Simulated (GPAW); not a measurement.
## σxx against uniaxial strain in fcc Pd (space group 225): C11 (GPAW, PBE)

```
Pd
1.0
    0.00000     1.97127     1.97127
    1.94170     0.00000     1.97127
    1.94170     1.97127     0.00000
Pd
1
Cartesian
  0.00000   0.00000   0.00000
```

Level of theory: PBE, GPAW PAW datasets PBE (gpaw-data 1.0.1) (plane waves; GPAW 25.7.0). Settings: mode = pw; ecut = 585 eV; xc = PBE; kpts = 38 38 38; mesh shift (steps) = 0 0 0; occupations.name = fermi-dirac; occupations.width = 0.05 eV; nbands = -9; convergence.density = 1e-06 e/electron; convergence.energy = 1e-06 eV/electron; symmetry.symmorphic = false; symmetry.tolerance = 0.0005; maxiter = 150. The cell above is the first row's. The rows stretch one cube axis (x) by the strain ε and hold the other two. Stress is positive in tension. In all rows the k mesh is held.

| ε (%) | σxx (GPa) |
|---|---|
| -1.5 | ? |
| -1.0 | -2.09 |
| -0.5 | -1.04 |
| 0.0 | -0.02 |
| 0.5 | 0.97 |
| 1.0 | 1.93 |
| 1.5 | 2.85 |
| 2.0 | 3.74 |

The 7 complete rows are fitted with a parabola, σxx against ε. Least squares gives σxx = -0.018 + 2.0090·ε - 0.0648·ε². Residuals (row less fit): 0.002, -0.001, -0.002, 0.000, 0.004, 0.000, -0.001; standard error 0.002 (degrees of freedom: 4). The slope at ε = 0, 2.0090 GPa per cent, gives C11 ≈ 100 × 2.0090 = 201 GPa, for the static lattice.

Task: Estimate the missing σxx (ε = -1.5); what did the run itself give?

Result: σxx = -0.018 + 2.0090 × (-1.5) - 0.0648 × (-1.5)² = -3.177 GPa. The calculation gives -3.17 GPa, 0.007 GPa above the prediction (0.1 % of the range of σxx in the table). The row lies outside the fitted rows, so this is an extrapolation.

Carrying the step between the two nearest rows on in a straight line would have given -3.14, off by 0.03; series whose last step already gives the withheld value aren't shown. The reference cell has the volume at which an earlier scan in this program and functional put its minimum by a fit. The unstrained cell stands at a pressure of 0.02 GPa, and the constants belong to that pressure. Spin polarisation is off. Without a gap such slopes are sensitive to mesh and smearing. Cutoffs and mesh are single choices, not tested for convergence of this quantity. Series with a scatter that would blur these digits, or in which a gap closes, are not shown. Strain series were run only where this level's volume lies within 10 % of a first guess from the measured size.
